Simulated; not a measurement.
# Worked sum: formation energy of SiGe (R-3m) from the elements

We look at the formation energy of SiGe (R-3m) from the elements. Reaction: Si (diamond) + Ge (diamond) → SiGe (R-3m). Negative: the products are lower in energy. The value is per atom of the solid.

SiGe (R-3m), 4 atoms in the cell; this is a structure built by hand that this text hasn't matched to a measured one. Conventional cell: a = 3.9611 Å, b = 3.9611 Å, c = 19.4231 Å, α = 90.00°, β = 90.00°, γ = 120.00°.

Method: PAW, neutral cells at 0 K with nuclei at rest, on structures from PBE. The program runs with its default PAW set. Other levels take these structures. The lattices are those relaxed with PBE, so at other levels the solids can be strained, which adds to the spread. A dispersion term (D3(BJ), or D4 for r2SCAN) was computed beside these levels and is taken off wherever the name lacks it.

Total energies of the cells in eV, at zero smearing width. They compare only within one column; the weights balance every element.

```tsv
cell	atoms	weight	PBE	PBE+D3(BJ)
SiGe (R-3m)	4	+1	-9861.49909	-9862.68467
Si (diamond)	2	−1	-1271.61962	-1272.23499
Ge (diamond)	2	−1	-8589.96473	-8590.52763
```

PBE: (-9861.49909) − (-1271.61962) − (-8589.96473) = 0.085 eV; dividing by 4 atoms gives 0.02 eV/atom.

PBE+D3(BJ): (-9862.68467) − (-1272.23499) − (-8590.52763) = 0.078 eV; dividing by 4 atoms gives 0.02 eV/atom.

What follows from the PBE value: A formula unit of SiGe has 2 atoms, so it forms with 0.0213 × 2 = 0.043 eV, or 4.1 kJ/mol at 96.485 kJ/mol per eV.
